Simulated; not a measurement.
Sb-slab (2×2) on MoS2 (√7×√7), started at antiparallel, shifted by (2/3,1/3) (MoS2 trigonal-prismatic (1H); layers strained to one cell); the local minimum reached from a spacing of 3.0 Å, and another start can end elsewhere

Calculation: PBE+D3(BJ) (plane waves to 420 eV, PAW). Spin–orbit coupling is left out; the runs are not spin-polarised; with elements this heavy it can move edges by tenths of an eV. Its k-point mesh 5×5×1, Fermi–Dirac width 0.05 eV. A dipole correction is on.

| Item | Result |
|---|---|
| gap between facing atomic planes | 3.01 Å |
| step of the vacuum level across the stack (top less bottom) | -0.32 eV |
| in-plane strain of Sb-slab against the same thin slab relaxed alone | -1.5 % |
| interaction energy of the frozen layers | -26.2 meV/Å² |
| interaction energy without the D3 term at this geometry | +4.6 meV/Å² |
| work functions of the lower and upper faces | 4.32 and 4.01 eV |
| electron and hole barriers of MoS2, by shifting the isolated sheet's edges rigidly with the potential inside it | 0.16 and 1.61 eV |
| work function of the free Sb-slab face | 4.01 eV |
| electron barrier by the Schottky–Mott rule, from the layers frozen as in the stack | -0.13 eV |

```yaml
crystal:
  lattice:
    - [8.34465, 0.00000, 0.00000]
    - [-4.17233, 7.22668, 0.00000]
    - [0.00000, 0.00000, 33.02000]
  atoms:
    - { symbol: S, position: [0.23871, 0.04703, 0.26599] }
    - { symbol: S, position: [0.38211, 0.47745, 0.26632] }
    - { symbol: S, position: [0.52255, 0.90466, 0.26632] }
    - { symbol: S, position: [0.66667, 0.33333, 0.26659] }
    - { symbol: S, position: [0.80832, 0.76129, 0.26599] }
    - { symbol: S, position: [0.95297, 0.19168, 0.26599] }
    - { symbol: S, position: [0.09534, 0.61789, 0.26632] }
    - { symbol: Mo, position: [0.19156, 0.23820, 0.31332] }
    - { symbol: Mo, position: [0.33333, 0.66667, 0.31404] }
    - { symbol: Mo, position: [0.47596, 0.09501, 0.31397] }
    - { symbol: Mo, position: [0.61905, 0.52404, 0.31397] }
    - { symbol: Mo, position: [0.76180, 0.95336, 0.31332] }
    - { symbol: Mo, position: [0.90499, 0.38095, 0.31397] }
    - { symbol: Mo, position: [0.04664, 0.80844, 0.31332] }
    - { symbol: S, position: [0.23556, 0.04517, 0.36064] }
    - { symbol: S, position: [0.38073, 0.47526, 0.36155] }
    - { symbol: S, position: [0.52474, 0.90547, 0.36155] }
    - { symbol: S, position: [0.66667, 0.33333, 0.36181] }
    - { symbol: S, position: [0.80961, 0.76444, 0.36064] }
    - { symbol: S, position: [0.95483, 0.19039, 0.36064] }
    - { symbol: S, position: [0.09453, 0.61927, 0.36155] }
    - { symbol: Sb, position: [0.34447, 0.17653, 0.45523] }
    - { symbol: Sb, position: [0.33333, 0.66667, 0.45290] }
    - { symbol: Sb, position: [0.82347, 0.16794, 0.45523] }
    - { symbol: Sb, position: [0.83206, 0.65553, 0.45523] }
    - { symbol: Sb, position: [0.17057, 0.83624, 0.50150] }
    - { symbol: Sb, position: [0.16376, 0.33433, 0.50150] }
    - { symbol: Sb, position: [0.66567, 0.82943, 0.50150] }
    - { symbol: Sb, position: [0.66667, 0.33333, 0.50679] }
    - { symbol: Sb, position: [0.00000, 0.00000, 0.57154] }
    - { symbol: Sb, position: [0.00284, 0.50235, 0.57266] }
    - { symbol: Sb, position: [0.49950, 0.99716, 0.57266] }
    - { symbol: Sb, position: [0.49765, 0.50050, 0.57266] }
    - { symbol: Sb, position: [0.33244, 0.16541, 0.61997] }
    - { symbol: Sb, position: [0.33333, 0.66667, 0.62156] }
    - { symbol: Sb, position: [0.83459, 0.16702, 0.61997] }
    - { symbol: Sb, position: [0.83298, 0.66756, 0.61997] }
    - { symbol: Sb, position: [0.16667, 0.83333, 0.69026] }
    - { symbol: Sb, position: [0.16667, 0.33333, 0.69026] }
    - { symbol: Sb, position: [0.66667, 0.83333, 0.69026] }
    - { symbol: Sb, position: [0.66667, 0.33333, 0.69006] }
    - { symbol: Sb, position: [0.00000, 0.00000, 0.73861] }
    - { symbol: Sb, position: [0.00000, 0.50000, 0.73852] }
    - { symbol: Sb, position: [0.50000, 0.00000, 0.73852] }
    - { symbol: Sb, position: [0.50000, 0.50000, 0.73852] }
```
